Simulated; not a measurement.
Unnamed-code run on Tl (P6_3/mmc, 4 atoms in the cell): self-consistent single point

Method: PBE, PAW files (plane waves; the unnamed code).

Input:

Unnamed-code input:
```yaml
crystal:
  lattice:
    - [3.47671100, 0.00000000, 0.00000000]
    - [-1.73835600, 3.01092000, 0.00000000]
    - [0.00000000, 0.00000000, 11.16308300]
  atoms:
    - { symbol: Tl, position: [0.00000000, 0.00000000, 0.00000000] }
    - { symbol: Tl, position: [0.00000000, 0.00000000, 0.50000000] }
    - { symbol: Tl, position: [0.33333300, 0.66666700, 0.25000000] }
    - { symbol: Tl, position: [0.66666700, 0.33333300, 0.75000000] }
kpoints:
  mp_grid: { grid: [7, 7, 2] }
hamiltonian:
  xc: pbe
  pseudopotentials: { paw: { folder: ./paw }, kind: paw }
scf:
  occupations: { method: gaussian, width: 0.05 }
output:
  forces: true
  eigenvalues: true
  stress: true
```

Output, abridged:

```
WARN the atoms were moved onto the symmetric positions of the space group found under crystal.symmetry.tolerance 1.0e-5 (fractional …
WARN basis.ecutwfc = 420 eV, the default
WARN dft: RAYON_NUM_THREADS=1 ignored (pool sized by the plan → 1); use --threads N
Pseudopotentials: kind: paw
Pseudopotential: Tl, paw, valence charge 13
Crystal: 4 atoms, lattice volume = 116.856 Å³
Basis set: ecut = 420 eV, 2287 PW (Γ), exchange–correlation on 48×48×150 points (8 copies of the dense FFT grid, shifted against one another)
Bands: 32, of which v1, the nominal top of the filled ones, is band 26 counted from 1 (25 counted from 0)
Symmetry: 24 space group operations
Space group: P63/mmc (ITA 194), of the structure as read, at distance tolerance 4.9e-5 Å
k-points: 16 of 98
Initial density: superposition of atomic densities (chi_scale 0.1, normalization cell)
Initial wavefunctions: pseudopotential atomic-orbital guess
Eigensolver: davidson
Functional: x = pbe(κ = 0.804, μ = 0.2195149727645171), c = pbe(β = 0.06672455060314922)
SCF iter   1: F=—  HF=-45785.221977 eV  |F-HF|=—  |Δ(HF+E_count)|=         —  Δρ=1.25e-2  dr2=2.77e-1  ethr=3.10e-3  ⟨swp⟩=6.4  Hψ=2181  notcnv=0
all-band conjugate gradients solve this SCF's bands
preconditioner: auto → Kerker (q_TF=auto, 2.384 Å⁻¹)
SCF iter   2: F=—  HF=-45785.137266 eV  |F-HF|=—  |Δ(HF+E_count)|=   8.47e-2  Δρ=6.88e-3  dr2=8.23e-2  ethr=5.33e-4  ⟨swp⟩=3.0  Hψ=1090  notcnv=0  defer=22
SCF iter   3: F=—  HF=-45785.114591 eV  |F-HF|=—  |Δ(HF+E_count)|=   2.27e-2  Δρ=1.95e-3  dr2=4.45e-3  ethr=1.58e-4  ⟨swp⟩=2.0  Hψ=980  notcnv=0  defer=22
SCF iter   4: F=—  HF=-45785.114784 eV  |F-HF|=—  |Δ(HF+E_count)|=   1.92e-4  Δρ=2.84e-4  dr2=6.84e-5  ethr=8.56e-6  ⟨swp⟩=2.0  Hψ=927  notcnv=0  defer=22
SCF iter   5: F=—  HF=-45785.114883 eV  |F-HF|=—  |Δ(HF+E_count)|=   9.93e-5  Δρ=5.10e-5  dr2=2.57e-6  ethr=1.31e-7  ⟨swp⟩=2.9  Hψ=867  notcnv=0  defer=22
SCF iter   6: F=—  HF=-45785.114887 eV  |F-HF|=—  |Δ(HF+E_count)|=   3.84e-6  Δρ=1.29e-5  dr2=2.33e-7  ethr=4.94e-9  ⟨swp⟩=2.0  Hψ=587  notcnv=0  defer=22
SCF iter   7: F=-45785.114887 eV  HF=-45785.114887 eV  |F-HF|=4.41e-9  |Δ(HF+E_count)|=   2.24e-7  Δρ=3.76e-6  dr2=1.98e-8  ethr=1.92e-10  ⟨swp⟩=7.8  Hψ=1863  notcnv=0
SCF 1 converged in 7 iterations: F = -45785.114887 eV  dr2 = 1.98e-8
SCF converged after 7 iterations
Free energy (F): -45785.114887 eV
Harris-Foulkes:  -45785.114887 eV  (|F-HF|=4.41e-9)
Internal energy: -45785.106425 eV  (E = F + TS)
E sigma→0 (E₀):  -45785.110656 eV
Entropy (-TS):   -0.008462 eV (-2.116 meV/atom)
Fermi energy:    10.176520 eV
--- Per-component energies (eV) ---
  E_band       = 27.911133
  E_kinetic    = 1066.550029
  E_local      = -3279.003170  (includes V_loc(G=0)·N_el)
  E_nonlocal   = 1259.614112
  E_hartree    = 1216.821536
  E_xc         = -744.835054
  E_vxc        = -494.502363  (∫ρ·V_xc dr)
  E_paw        = -40740.207520  (= ΣΔE_a)
  E_vpaw       = -958.390131  (= ΣTr[D̂ρ^β])
  E_aug_tail   = -0.000172  (compensation charges beyond the density's cutoff)
  E_ewald      = -4564.046186
  E_smearing   = -0.008462  (= −TS)
  E_closure    = -0.000000  (closes the sum)
  Σ components = -45785.114887   (vs F -45785.114887, Δ=0.00e0)
--- Forces (eV/Å), atoms counted from 1 ---
  atom   1  Tl     0.00000000     0.00000000     0.00000000
   [... zero for the other atoms too ...]
  max |Σ_I F_I| component: 2.31e-18 eV/Å
--- Stress (GPa, compression-positive) ---
        2.473757       0.000000       0.000000
        0.000000       2.473757      -0.000000
        0.000000      -0.000000       1.730066
  P = ⅓ Tr σ = 2.2259 GPa (22.259 kbar)
  The stress holds the Pulay correction. Without it, at fixed plane waves, as pw.x and ABINIT print it: P = 2.2098 GPa
--- Band table (eV; the first three rows and the last of 16) ---
  k-point 0: bands = ["-1.4635", "-1.3472", "-1.3330", "-1.2734", "-1.2734", "-1.2696", "-1.2696", "-1.2604", "-1.2164", "-1.2164", "-1.1888", "-1.1888", "-1.0628", "-1.0628", "-0.9753", "-0.9753", "-0.9040", "-0.9040", "-0.7867", "-0.7867", [...]
  k-point 1: bands = ["-1.4256", "-1.4256", "-1.2745", "-1.2745", "-1.2492", "-1.2492", "-1.2492", "-1.2492", "-1.2329", "-1.2329", "-1.2329", "-1.2329", "-1.0228", "-1.0228", "-1.0228", "-1.0228", "-0.8336", "-0.8336", "-0.8336", "-0.8336", [...]
  k-point 2: bands = ["-1.4153", "-1.3539", "-1.3235", "-1.2788", "-1.2696", "-1.2678", "-1.2260", "-1.2024", "-1.1961", "-1.1494", "-1.1410", "-1.1359", "-1.1114", "-1.0847", "-0.9831", "-0.9621", "-0.9540", "-0.9070", "-0.8685", "-0.7779", [...]
  k-point 15: bands = ["-1.4485", "-1.4485", "-1.3533", "-1.3533", "-1.2430", "-1.2430", "-1.2068", "-1.2068", "-1.1184", "-1.1184", "-1.0341", "-1.0341", "-1.0019", "-1.0019", "-0.9481", "-0.9481", "-0.8275", "-0.8275", "-0.7542", "-0.7542", [...]
```

The run converged in 7 iterations.

The starting cell comes from a database of computed structures (which also holds hypothetical and non-ambient phases and stackings), without a prior relaxation at this level. Its lattice was rescaled by a random factor within 2.5 % of one. Spin-orbit coupling is off. The unnamed code's pressure includes its estimate of the finite-basis (Pulay) stress.
